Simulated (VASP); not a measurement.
# ZrO2: energy against the displacement of an atom

ZrO2 (fluorite, Fm-3m, 10.843 Å³/atom and stress up to 0.24 GPa in the relaxed cell, cube axes along x, y and z) under a displacement u of the O atom at (3.801, 3.801, 3.801) Å, one of 3 in the cell, and of all its periodic images, along (1, 1, 1). PBEsol in VASP (plane waves, PAW), 600 eV, 10×10×10 Γ-centred mesh, Gaussian smearing 0.05 eV; the cell and the other atoms are held.

Here u stands for displacement and y for E less E0.

| displacement (Å) | E less E0 (meV/cell) |
|---|---|
| -0.070 | 24.7 |
| -0.040 | 8.3 |
| -0.020 | 2.1 |
| 0.000 | 0.0 |
| 0.020 | 2.2 |
| 0.040 | 8.9 |
| 0.070 | 28.2 |
| 0.180 | ? |

**Question.** Using a parabola, estimate the missing y at u = 0.180 from the other rows, showing the fit.

**Answer.** Least squares gives y = -0.02 + 19.64·u + 5400.1·u². Residuals (row less fit): -0.37, 0.47, 0.35, 0.02, -0.33, -0.51, 0.38; standard error 0.50 (degrees of freedom: 4). Twice the quadratic coefficient is the force constant of this zone-centre displacement, 10.8 ± 0.2 eV/Å². At the withheld row, y = -0.02 + 19.64 × 0.18 + 5400.1 × 0.18² = 178.48 meV/cell. The calculation gives 208.7 meV/cell, 30.22 meV/cell above the prediction (14.5 % of the range of y in the table). The row lies outside the fitted rows, so this is an extrapolation. From the scatter of the fitted rows alone, a prediction at this place has a standard error of 3.10 meV/cell, so the miss is 9.7 times that.

A polynomial of degree 3 through the 12 other runs of the series gives 206.1 there, so most of the miss is curvature that the fit leaves out. ZrO2 is here the high-temperature cubic form, which is unstable at 0 K; the monoclinic form is the stable one. Rows are the converged runs of the series near zero and its far end, less any whose ions stayed unrelaxed beside relaxed ones; series whose fitted rows scatter by over a few per cent of the range, as at a crossing or softening among them, aren't shown in this form. Most that stay on the fit to the last digits aren't either.
